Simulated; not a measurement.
Reference: Li2Se (Fm-3m), PBEsol, rigid bands (plane waves, PAW, scalar-relativistic); geometry: cell and atoms relaxed with PBEsol.

```
Li2Se
1.0
    0.00000     2.97263     2.97263
    2.97263     0.00000     2.97263
    2.97263     2.97263     0.00000
Li Se
2 1
Direct
  0.75000   0.75000   0.75000
  0.25000   0.25000   0.25000
  0.00000   0.00000   0.00000
```

- band gap: 2.82 eV
- electron conductivity mass: 0.38 mₑ
- Seebeck coefficient, n-type 1e19 cm⁻³: -271 μV/K

### Question
Swap Se for S, keeping the structure type. How do these values move?

### Answer
Li₂S (Fm-3m): volume per atom 17.5 to 15.1 Å³; band gap rises (2.82 eV to 3.20 eV); electron conductivity mass rises (0.38 mₑ to 0.40 mₑ); Seebeck coefficient, n-type 1e19 cm⁻³ stays about the same (-271 μV/K to -278 μV/K).

### Question
Replace Li by K on the same sites and relax. What happens?

### Answer
K₂Se (Fm-3m): volume per atom 17.5 to 36.7 Å³; band gap falls (2.82 eV to 2.11 eV); electron conductivity mass falls (0.38 mₑ to 0.33 mₑ); Seebeck coefficient, n-type 1e19 cm⁻³ falls in size (-271 μV/K to -163 μV/K).

### Question
Replace Se by O on the same sites and relax. What happens?

### Answer
Li2O (Fm-3m): volume per atom 17.5 to 8.0 Å³; band gap rises (2.82 eV to 4.88 eV); electron conductivity mass rises (0.38 mₑ to 0.52 mₑ); Seebeck coefficient, n-type 1e19 cm⁻³ rises in size (-271 μV/K to -310 μV/K).

Moves up to 5 % count as about the same. Masses are for dilute carriers at 300 K, harmonic means over directions unless an axis is named. Seebeck coefficients are for the stated density at 300 K, with one relaxation time for all states and whether or not that doping can be reached. Spin-orbit coupling is left out.

Formula and space group known from diffraction (Crystallography Open Database), not checked to be the room-temperature form: K2Se (Fm-3m), Li2S (Fm-3m), Li2Se (Fm-3m).
